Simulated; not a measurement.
Subject: the surface energy of the Nb(110) slab, the mean of its two faces. Reaction: 26 Nb (bcc) → cell A.

Cell A: a slab of Nb (bcc, Im-3m) cut along (110), 26 atoms, rhombic cell of 2.87 Å (7.8 Å²), symmetry Cmme, 58.4 Å thick under 16 Å of vacuum, in-plane vectors held at the crystal's; planes from bottom to top: Nb × 26; all atoms within 0.5 Å of the crystal's sites, so no reconstruction; spin state with PBE: run without spin, k-point mesh 17×17×1.
```yaml
crystal:
  lattice:
    - [2.86786, 0.00000, 0.00000]
    - [0.95595, 2.70385, 0.00000]
    - [0.00000, 0.00000, 74.53999]
  atoms:
    - { symbol: Nb, position: [0.25000, 0.25000, 0.10851] }
    - { symbol: Nb, position: [0.75000, 0.75000, 0.13852] }
    - { symbol: Nb, position: [0.25000, 0.25000, 0.17008] }
    - { symbol: Nb, position: [0.75000, 0.75000, 0.20145] }
    - { symbol: Nb, position: [0.25000, 0.25000, 0.23283] }
    - { symbol: Nb, position: [0.75000, 0.75000, 0.26429] }
    - { symbol: Nb, position: [0.25000, 0.25000, 0.29570] }
    - { symbol: Nb, position: [0.75000, 0.75000, 0.32714] }
    - { symbol: Nb, position: [0.25000, 0.25000, 0.35858] }
    - { symbol: Nb, position: [0.75000, 0.75000, 0.39000] }
    - { symbol: Nb, position: [0.25000, 0.25000, 0.42144] }
    - { symbol: Nb, position: [0.75000, 0.75000, 0.45286] }
    - { symbol: Nb, position: [0.25000, 0.25000, 0.48429] }
    - { symbol: Nb, position: [0.75000, 0.75000, 0.51571] }
    - { symbol: Nb, position: [0.25000, 0.25000, 0.54714] }
    - { symbol: Nb, position: [0.75000, 0.75000, 0.57856] }
    - { symbol: Nb, position: [0.25000, 0.25000, 0.61000] }
    - { symbol: Nb, position: [0.75000, 0.75000, 0.64142] }
    - { symbol: Nb, position: [0.25000, 0.25000, 0.67286] }
    - { symbol: Nb, position: [0.75000, 0.75000, 0.70430] }
    - { symbol: Nb, position: [0.25000, 0.25000, 0.73571] }
    - { symbol: Nb, position: [0.75000, 0.75000, 0.76717] }
    - { symbol: Nb, position: [0.25000, 0.25000, 0.79855] }
    - { symbol: Nb, position: [0.75000, 0.75000, 0.82992] }
    - { symbol: Nb, position: [0.25000, 0.25000, 0.86148] }
    - { symbol: Nb, position: [0.75000, 0.75000, 0.89149] }
```

Reference: Nb (bcc, Im-3m), 1 atom in the cell, a perfect crystal on lattice vectors that match the other cells'; spin state with PBE: run without spin, k-point mesh 17×17×19 on the run's own vectors.

Plane-wave PAW calculations with the program, its default PAW set, cutoff 420 eV, 500 eV for r2SCAN. The structures are at rest with PBE, within the held lattices; other levels are single points on them. Neutral cells; Fermi-Dirac smearing of at most 0.10 eV in the solids, energies taken to zero width. The lattices are those relaxed with PBE, so at other levels the solids can be strained, which adds to the spread. Larger cells are relaxed from a start prepared with the learned potential CHGNet till forces fall under 0.03 eV/Å, which some starts already meet. A dispersion term (D3(BJ), or D4 for r2SCAN) was computed beside these levels and is taken off wherever the name lacks it. Nuclei at rest; no vibrational terms. No structure search was made; lower ones may exist. Values are for these cell sizes.

### Question
Give the value at the level PBE.

### Answer
2.09 J/m², for 26 Nb (bcc) → cell A.

### Question
List the value at the remaining levels and say how far they part.

### Answer
| Method | value (J/m²) | less PBE |
|---|---|---|
| r2SCAN | 2.23 | 0.14 |

The levels span 0.14 J/m², from PBE (2.09) to r2SCAN (2.23).
